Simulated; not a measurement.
Results of PBE-D3(BJ) (PAW) for cubic perovskite RbCaF3 (cubic form, which distorts at low temperature).

Settings: plane-wave cutoff 520 eV, 8×8×8 k mesh, Fermi–Dirac smearing 0.01 eV, scalar-relativistic PAW data made under PBE.

Energies at three volumes about the minimum:

| V (Å³/atom) | E − E_lowest (meV/atom) |
|---|---|
| 17.587 | 1.17 |
| 17.946 | 0.00 |
| 18.304 | 1.09 |

Question: Fit a parabola by hand: where is the minimum, what lattice constant follows, and what is the bulk modulus?

Answer: Slopes: (0.00 − 1.17)/(17.946 − 17.587) = -3.259 and (1.09 − 0.00)/(18.304 − 17.946) = 3.045 meV/Å³. Curvature E″ = 2 × (3.045 − (-3.259))/(18.304 − 17.587) = 17.584 meV/Å⁶. From the middle of the first interval, the slope vanishes at V0 = 17.7665 − (-3.259)/17.584 = 17.952 Å³/atom. B = V0 E″ = 17.952 × 17.584 meV/Å³ × 0.1602 GPa per meV/Å³ = 50.6 GPa. With 5 atoms in the cube, a = (5 × 17.952)^(1/3) = 4.477 Å. The full Birch–Murnaghan fit to all volumes gives V0 = 17.945 Å³/atom and B0 = 50.2 GPa.

Note: the relaxation could not lower the start's symmetry, so the cell can be a saddle point above a distorted one.
